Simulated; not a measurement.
Candidates (primitive cells; geometry: relaxed with this functional, without spin-orbit coupling):
A. LaTl (Pm-3m), a = 3.9202 Å, b = 3.9202 Å, c = 3.9202 Å, α = 90.00°, β = 90.00°, γ = 90.00°
B. IrO$_{2}$ (P4_2/mnm), a = 4.4714 Å, b = 4.4714 Å, c = 3.1535 Å, α = 90.00°, β = 90.00°, γ = 90.00°
C. La$_{3}$InN (Pm-3m), a = b = c = 5.0641 Å, α = β = γ = 90.00°
D. Nb (Im-3m), a = 2.8342 Å, b = 2.8342 Å, c = 2.8342 Å, α = 109.47°, β = 109.47°, γ = 109.47°
E. Rh (Fm-3m), a = b = c = 2.673 Å, α = β = γ = 60.00°

**Question.** Rank these by resistivity at 300 K (lowest first), as PBEsol, DFPT electron-phonon coupling, linearised Boltzmann equation gives it.

**Answer.** E (4.3 μΩ·cm), B (8.4 μΩ·cm), D (16.7 μΩ·cm), C (33 μΩ·cm), A (69 μΩ·cm)

Metals; harmonic phonons alone scatter; means over directions. Halving the electron mesh moves these values by up to 5 %; q meshes are mostly untested. Some of the runs warned that the eigensolver left states short of its tolerance. Spin-orbit coupling is left out.

Formula and space group known from diffraction (Crystallography Open Database), not checked to be the room-temperature form: La3InN (Pm-3m), LaTl (Pm-3m). The missing spin-orbit coupling matters most for IrO2 (P4_2/mnm), LaTl (Pm-3m).
